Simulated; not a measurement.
# A computed series for TiC: response to strain

Take TiC in the rock salt structure (space group Fm-3m, No. 225; relaxed with 0.1 eV smearing) as the base.

```
TiC
1.0
    0.00000     2.16654     2.16654
    2.16654     0.00000     2.16654
    2.16654     2.16654     0.00000
Ti C
1 1
Direct
  0.00000   0.00000   0.00000
  0.50000   0.50000   0.50000
```

Cartesian axes are those of the cell as printed.

Strains are applied to the cell and any free atomic positions relax.

The values are results of PBE, scalar-relativistic without spin-orbit coupling, not measurements.

Notes on the quantities. energy relative to the base: free energy F; pressure: mean of the normal stresses, compression positive.

```
case                            energy relative to the base  pressure  shortest interatomic distance
------------------------------  ---------------------------  --------  -----------------------------
base                                             0 meV/atom   0.0 GPa                        2.167 Å
uniaxial strain ε_zz = −3.00 %                 +16 meV/atom   8.6 GPa                        2.102 Å
uniaxial strain ε_zz = −2.00 %                +7.0 meV/atom   5.5 GPa                        2.123 Å
uniaxial strain ε_zz = −1.00 %                +1.7 meV/atom   2.6 GPa                        2.145 Å
uniaxial strain ε_zz = −0.50 %                +0.4 meV/atom   1.3 GPa                        2.156 Å
uniaxial strain ε_zz = +0.50 %                +0.4 meV/atom  -1.2 GPa                        2.167 Å
uniaxial strain ε_zz = +1.00 %                          ___       ___                        2.167 Å
uniaxial strain ε_zz = +1.50 %                +3.4 meV/atom  -3.5 GPa                        2.167 Å
uniaxial strain ε_zz = +2.50 %                +9.2 meV/atom  -5.6 GPa                        2.167 Å
uniaxial strain ε_zz = +3.00 %                 +13 meV/atom  -6.6 GPa                        2.167 Å
```

Task: What belongs in the blanks?

Result: 
- uniaxial strain ε_zz = +1.00 %, energy relative to the base: +1.6 meV/atom
- uniaxial strain ε_zz = +1.00 %, pressure: -2.4 GPa

Stability against distortions was not tested. The final runs are not spin-polarised.
